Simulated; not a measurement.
**As on a Al site (surface) in a 2x2 cell of the 1x1 (10-10) surface of wurtzite AlN (cut with top plane Al + N)**

Host crystal: wurtzite AlN, with a band gap (PBE, scalar-relativistic without spin-orbit coupling).

These are PBE (plane waves to 420 eV, PAW) values and carry that method's errors.

Model: 64-atom slab, 8.9 Å thick at the start (thin: gaps and levels are the slab's own), 3x2x1 mesh, Fermi-Dirac 0.01 eV, dipole correction, 16 atoms held, the rest relaxed; symmetry of the start imposed; no spin, no spin-orbit, no U.

* **formation energy against fcc Al, rhombohedral As**: 1.78 eV
* **change of the step from the bottom to the top vacuum level, against the clean slab**: 0.099 eV
* **energy released by relaxation**: 2.35 eV
* **largest move of a host atom**: 0.53 Å
* **cost**: roughly 9 core-minutes
